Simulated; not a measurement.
Cell and atoms of amorphous Si16O24C16H40: The frame is taken from the quench, at a set temperature of 300 K (mean kinetic temperature of the stretch 360 K), run with the CHGNet potential and a short-range wall. O atoms were pushed apart under 1.9 Å during the dynamics, to hinder bonds among them. The volume is set by the preparation, not predicted. It is a model cell: composition and starting density were chosen by hand, and all elements were melted together. Levels lie close to the Fermi energy in this frame, and no moments were tried. The stretch lasted under a few ps.

```
C2H5O3Si2
1.0
   11.38288     0.00000     0.00000
    0.00000    11.38288     0.00000
    0.00000     0.00000    11.38288
Si O C H
16 24 16 40
Direct
  0.40227   0.36706   0.02999
  0.22997   0.25661   0.07897
  0.43803   0.70663   0.38855
  0.26076   0.93597   0.38322
  0.62401   0.98803   0.87484
  0.65879   0.44060   0.70055
  0.71337   0.17757   0.77301
  0.66651   0.34020   0.95869
  0.86317   0.38915   0.86462
  0.85826   0.75794   0.33023
  0.54736   0.88688   0.54898
  0.78377   0.41152   0.19313
  0.77757   0.76668   0.57954
  0.39014   0.63243   0.13369
  0.64903   0.24771   0.33672
  0.82620   0.38224   0.59956
  0.22024   0.95696   0.64365
  0.26535   0.79464   0.53649
  0.80767   0.80681   0.21058
  0.26167   0.10308   0.01236
  0.59748   0.01908   0.52756
  0.69484   0.12754   0.27071
  0.26087   0.27264   0.22123
  0.43653   0.71192   0.02620
  0.80043   0.62650   0.61086
  0.73115   0.69179   0.91063
  0.09453   0.81050   0.91356
  0.51338   0.43853   0.68844
  0.51433   0.82197   0.42842
  0.78345   0.79812   0.44080
  0.59836   0.11256   0.06951
  0.64502   0.80752   0.61901
  0.47100   0.67227   0.24964
  0.00057   0.78884   0.34605
  0.71041   0.37038   0.31549
  0.68621   0.39995   0.09054
  0.70893   0.30294   0.66210
  0.47724   0.17279   0.79103
  0.12810   0.98333   0.36979
  0.25586   0.64406   0.17058
  0.71141   0.47399   0.85296
  0.78728   0.24982   0.90007
  0.57351   0.12226   0.79651
  0.28368   0.76931   0.40467
  0.04076   0.23173   0.63615
  0.04342   0.33034   0.69865
  0.22161   0.03256   0.09430
  0.26318   0.91763   0.55391
  0.85988   0.87339   0.13305
  0.14100   0.86484   0.98480
  0.73890   0.51996   0.57562
  0.37506   0.45042   0.89311
  0.71394   0.58911   0.88833
  0.18633   0.91266   0.08464
  0.93946   0.40998   0.71738
  0.65013   0.02481   0.02591
  0.66691   0.13287   0.18776
  0.11502   0.20984   0.57586
  0.44461   0.51595   0.85647
  0.12841   0.36187   0.73105
  0.86603   0.62582   0.32571
  0.21728   0.06359   0.18469
  0.53565   0.30288   0.97841
  0.40461   0.49034   0.10672
  0.77733   0.08333   0.70125
  0.51103   0.25715   0.26296
  0.68953   0.53621   0.49454
  0.98460   0.16055   0.65572
  0.83238   0.18966   0.95781
  0.34980   0.32011   0.47889
  0.36109   0.38962   0.81907
  0.05184   0.73516   0.39643
  0.55870   0.87363   0.86283
  0.92881   0.43224   0.97455
  0.37465   0.29541   0.53918
  0.35610   0.01318   0.33206
  0.45909   0.78573   0.05815
  0.90193   0.95090   0.16205
  0.96261   0.50376   0.71885
  0.07105   0.90777   0.35353
  0.86108   0.83302   0.64537
  0.57787   0.09586   0.56192
  0.62227   0.23442   0.46605
  0.49607   0.29961   0.31995
  0.19625   0.59083   0.20281
  0.89614   0.35222   0.17846
  0.88700   0.82075   0.04916
  0.29236   0.51034   0.90677
  0.47279   0.50482   0.65696
  0.69121   0.95453   0.07986
  0.44666   0.59402   0.45789
  0.17137   0.84919   0.15724
  0.85753   0.33672   0.48356
  0.25108   0.33657   0.27217
  0.20677   0.71725   0.38074
  0.82003   0.54112   0.18674
```

Calculation: PBE, scalar-relativistic without spin-orbit coupling (plane waves to 420 eV, PAW). Sampling: the zone centre alone; Fermi-Dirac width 0.02 eV; no spin polarisation. One k-point is coarse where levels lie close to the Fermi energy, as here: forces can move by some tenths of an eV/Å on a denser mesh.

Q: What static pressure (without the ions' kinetic part) does the frame have on this sampling and cutoff?

A: 2.13 GPa

Q: What forces act on the atoms?

A: 
| atom | Fx | Fy | Fz |
|---|---|---|---|
| Si1 | 0.37 | -1.45 | -0.22 |
| Si2 | -1.05 | 1.38 | -1.97 |
| Si3 | -0.84 | 0.44 | -0.66 |
| Si4 | 1.65 | 0.71 | 1.77 |
| Si5 | 0.30 | -1.29 | -0.86 |
| Si6 | -3.85 | 1.78 | 0.47 |
| Si7 | 3.38 | -0.92 | -1.10 |
| Si8 | -1.31 | 0.19 | 0.06 |
| Si9 | 0.84 | 0.30 | 0.46 |
| Si10 | 1.27 | -2.52 | 0.81 |
| Si11 | -1.78 | 1.47 | 3.02 |
| Si12 | 0.38 | 2.06 | -0.16 |
| Si13 | -1.34 | -0.43 | 1.02 |
| Si14 | 1.55 | -1.41 | 0.98 |
| Si15 | 0.46 | -2.73 | 1.70 |
| Si16 | 2.42 | 0.03 | -1.53 |
| O17 | 0.84 | -0.27 | -0.77 |
| O18 | -0.01 | -1.73 | 0.04 |
| O19 | -1.89 | -1.02 | 1.26 |
| O20 | -0.94 | -0.01 | 1.73 |
| O21 | 0.90 | 1.41 | -0.88 |
| O22 | -0.22 | 1.90 | 1.79 |
| O23 | 0.75 | -2.14 | 0.59 |
| O24 | -0.57 | -0.62 | -0.77 |
| O25 | 0.23 | -0.34 | -0.06 |
| O26 | -0.61 | -3.01 | -0.50 |
| O27 | -0.30 | -0.33 | -1.08 |
| O28 | 1.29 | -0.86 | -0.07 |
| O29 | 0.21 | -1.49 | -2.03 |
| O30 | -0.29 | 0.42 | -0.10 |
| O31 | 1.09 | 1.89 | 1.28 |
| O32 | 0.91 | -0.76 | 0.01 |
| O33 | -0.30 | -0.13 | 0.26 |
| O34 | 1.67 | -0.38 | 0.87 |
| O35 | 0.79 | 1.24 | -0.72 |
| O36 | -0.04 | -0.67 | -0.49 |
| O37 | 0.20 | 0.60 | -0.07 |
| O38 | -1.27 | 0.36 | -0.18 |
| O39 | -2.30 | -1.84 | -1.60 |
| O40 | -2.69 | 0.31 | 0.46 |
| C41 | 0.58 | 0.76 | 0.32 |
| C42 | 0.80 | 0.23 | -0.50 |
| C43 | -3.04 | -0.34 | 0.47 |
| C44 | -0.02 | 0.91 | 1.09 |
| C45 | 1.94 | -0.81 | -0.89 |
| C46 | 0.37 | 1.52 | 0.28 |
| C47 | 0.83 | -1.20 | 0.11 |
| C48 | -0.59 | 0.30 | -0.07 |
| C49 | 1.26 | -0.41 | -4.54 |
| C50 | 0.63 | 0.13 | 1.36 |
| C51 | 0.05 | 0.82 | 1.39 |
| C52 | -0.57 | 2.74 | -1.27 |
| C53 | 0.58 | 2.11 | 0.21 |
| C54 | -0.38 | 0.30 | -1.34 |
| C55 | -0.55 | -0.95 | 0.82 |
| C56 | -1.73 | -1.60 | -0.40 |
| H57 | -0.72 | -0.66 | -1.52 |
| H58 | 0.03 | -0.36 | 1.32 |
| H59 | -1.05 | -1.15 | 1.12 |
| H60 | 0.15 | 0.72 | -0.86 |
| H61 | -0.29 | 0.43 | 0.18 |
| H62 | -0.02 | 0.25 | 0.26 |
| H63 | -0.07 | 0.24 | -0.09 |
| H64 | 0.35 | 1.17 | 0.76 |
| H65 | 0.22 | 0.90 | 0.22 |
| H66 | -0.63 | 0.39 | -0.21 |
| H67 | -0.08 | -0.57 | 0.01 |
| H68 | -1.88 | -0.61 | -0.79 |
| H69 | 0.32 | -0.37 | 0.22 |
| H70 | 0.42 | -0.46 | 1.02 |
| H71 | -0.28 | 0.04 | 0.25 |
| H72 | -1.52 | 1.13 | -1.04 |
| H73 | 0.46 | 0.01 | 0.05 |
| H74 | -0.18 | 0.01 | -0.64 |
| H75 | -0.43 | 0.43 | -1.01 |
| H76 | -0.35 | -0.24 | -0.29 |
| H77 | 0.63 | 1.35 | -0.02 |
| H78 | 0.71 | 0.99 | 0.23 |
| H79 | 0.17 | 0.02 | -0.18 |
| H80 | 1.07 | 2.07 | 0.48 |
| H81 | 0.91 | 0.28 | 0.44 |
| H82 | -0.19 | -1.24 | 0.07 |
| H83 | 0.08 | 0.12 | -0.76 |
| H84 | 0.00 | -0.38 | -0.46 |
| H85 | 0.83 | 0.31 | -0.54 |
| H86 | 0.25 | -0.88 | 0.08 |
| H87 | -0.44 | 1.49 | 1.43 |
| H88 | 1.22 | -1.23 | -0.39 |
| H89 | -0.22 | 0.69 | -0.32 |
| H90 | 0.45 | 0.16 | 0.46 |
| H91 | 0.28 | 0.29 | 0.07 |
| H92 | 0.12 | 0.73 | -0.10 |
| H93 | 0.39 | -0.66 | -0.08 |
| H94 | -0.42 | 1.09 | 0.71 |
| H95 | 0.17 | -0.30 | -0.26 |
| H96 | -0.51 | -0.80 | 0.42 |
(forces in eV/Å)
